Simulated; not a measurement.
A computed series for CuI: pressure series

Start from CuI in the zinc blende structure (space group F-43m, No. 216; a = 6.079 Å).

Cell and atoms are relaxed at each pressure.

Level of theory: PBE, PAW, 420 eV (spin-orbit coupling left out).

For the base:

The band gap is 1.10 eV.

**Question.** The aim is a band gap between 1.47 eV and 1.54 eV. Which of these changes reaches it?
(A) pressure 18 GPa
(B) pressure 30 GPa
(C) pressure 60 GPa
(D) pressure −1 GPa
(E) pressure 1.8 GPa

**Answer.** C, pressure 60 GPa. It gives 1.50 eV; pressure −1 GPa gives 1.03 eV; pressure 30 GPa gives 1.93 eV; pressure 1.8 GPa gives 1.21 eV; pressure 18 GPa gives 1.87 eV. Changes not listed may reach it too

With I present, leaving out spin-orbit coupling can change the band edges. Load acts through the strain it causes; cell and atoms are relaxed under it. Stability against distortions was not tested. Tetrahedral semiconductors of this kind turn to denser phases somewhere between about 1 and 50 GPa; those were not computed, so compressed cells here can lie past the real transition. All final runs are without spin polarisation.
